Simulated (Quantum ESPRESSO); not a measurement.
A self-consistent single point of Co2NiSe4 (C2/m, 7 atoms in the cell) with Quantum ESPRESSO.

Method of the run: LDA (PZ), PSlibrary PAW (LDA) pseudopotentials (plane waves; Quantum ESPRESSO).

```yaml
crystal:
  lattice:
    - [6.11291, -1.77195, 0.00000]
    - [6.11291, 1.77195, 0.00000]
    - [-2.98377, 0.00000, 5.34138]
  atoms:
    - { symbol: Co, position: [0.25986, 0.25986, 0.27562] }
    - { symbol: Co, position: [0.74014, 0.74014, 0.72438] }
    - { symbol: Ni, position: [0.00000, 0.00000, 0.00000], spin: 2.0 }
    - { symbol: Se, position: [0.12918, 0.12918, 0.46050] }
    - { symbol: Se, position: [0.87082, 0.87082, 0.53950] }
    - { symbol: Se, position: [0.36369, 0.36369, 0.02556] }
    - { symbol: Se, position: [0.63631, 0.63631, 0.97444] }
```
(The spins are starting values, not results.)

Reference input (self-consistent single point, DFT, LDA (PZ), plane waves, PSlibrary PAW (LDA) pseudopotentials): ecutwfc = 55 Ry; ecutrho = 330 Ry; occupations = smearing; smearing = marzari-vanderbilt; degauss = 0.0073499 Ry; nspin = 2; K_POINTS = automatic 7 7 5 0 0 0; conv_thr = 1e-10 Ry; mixing_beta = 0.3. This run's input differs from it in these lines:

```diff
@@ -36,4 +36,3 @@
 Se    4.871910583    0.000000000    5.204856276
-K_POINTS {automatic}
-7 7 5  0 0 0
+K_POINTS {gamma}
 CELL_PARAMETERS {angstrom}
```

Output (repeated stretches shortened):

```
     Self-consistent Calculation

     iteration #  1     ecut=    55.00 Ry     beta= 0.30

     WARNING: integrated charge=    52.00052651, expected=    52.00000000

     total energy              =   -1225.37175827 Ry
     estimated scf accuracy    <       3.30688424 Ry

     total magnetization       =    -0.00 Bohr mag/cell
     absolute magnetization    =     0.35 Bohr mag/cell

     iteration #  2     ecut=    55.00 Ry     beta= 0.30

     WARNING: integrated charge=    52.00046389, expected=    52.00000000

     total energy              =   -1226.04739894 Ry
     estimated scf accuracy    <       7.43066481 Ry

   [... lines left out ...]

     total magnetization       =     1.93 Bohr mag/cell
     absolute magnetization    =     2.00 Bohr mag/cell

     iteration # 26     ecut=    55.00 Ry     beta= 0.30

     Magnetic moment per site  (integrated on atomic sphere of radius R)
     atom   1 (R=0.151)  charge=  7.3762  magn=  0.0454
     atom   2 (R=0.151)  charge=  7.3762  magn=  0.0453
     atom   3 (R=0.160)  charge=  8.6589  magn=  0.5246
     atom   4 (R=0.151)  charge=  3.3179  magn=  0.1074
     atom   5 (R=0.151)  charge=  3.3179  magn=  0.1074
     atom   6 (R=0.151)  charge=  3.3266  magn=  0.2953
     atom   7 (R=0.151)  charge=  3.3266  magn=  0.2953
     End of self-consistent calculation

     the Fermi energy is     9.9004 ev

!    total energy              =   -1226.55377709 Ry
     estimated scf accuracy    <          2.3E-11 Ry
     smearing contrib. (-TS)   =       0.00102676 Ry
     internal energy E=F+TS    =   -1226.55480385 Ry

     total magnetization       =     1.93 Bohr mag/cell
     absolute magnetization    =     2.00 Bohr mag/cell

     convergence has been achieved in  26 iterations

     Forces acting on atoms (cartesian axes, Ry/au):

     atom    1 type  1   force =    -0.00236613    0.00000000   -0.02097881
     atom    2 type  1   force =     0.00236613   -0.00000000    0.02097881
     atom    3 type  2   force =     0.00000000    0.00000000    0.00000000
     atom    4 type  3   force =     0.08472171   -0.00000000    0.00838921
   [... lines left out ...]

     Total force =     0.149800     Total SCF correction =     0.000004

          total   stress  (Ry/bohr**3)                   (kbar)     P=       45.99
  -0.00056848   0.00000000  -0.00004280          -83.63        0.00       -6.30
  -0.00000000   0.00127246   0.00000000           -0.00      187.18        0.00
  -0.00004280   0.00000000   0.00023397           -6.30        0.00       34.42

   JOB DONE.
```

The run converged in 26 iterations. Against the reference run the free energy goes up by 1.40 eV/atom, the pressure goes from -7.72 to 4.60 GPa, the largest force goes from 0.175 to 2.189 eV/Å and the size of the net moment goes from 0.00 to 0.28 μB/atom. The full log also holds: “WARNING: integrated charge=    52.00052651, expected=    52.00000000”. The full log also holds: “WARNING: integrated charge=    52.00046389, expected=    52.00000000”.

The starting cell comes from a database of computed structures (which also holds hypothetical and non-ambient phases and stackings), without a prior relaxation at this level. Only Ni was given a starting moment; other magnetic orders of Co and Ni were not tried. The Γ point alone is far too coarse a sampling for this small cell: the changes in energy, pressure, forces and moment are artefacts of it, not properties of the material. The pressure even has the wrong sign: on the 7 7 5 mesh it is negative, so at this level the cell is larger than at equilibrium.

Cost on one core of a shared machine: roughly 70 s.
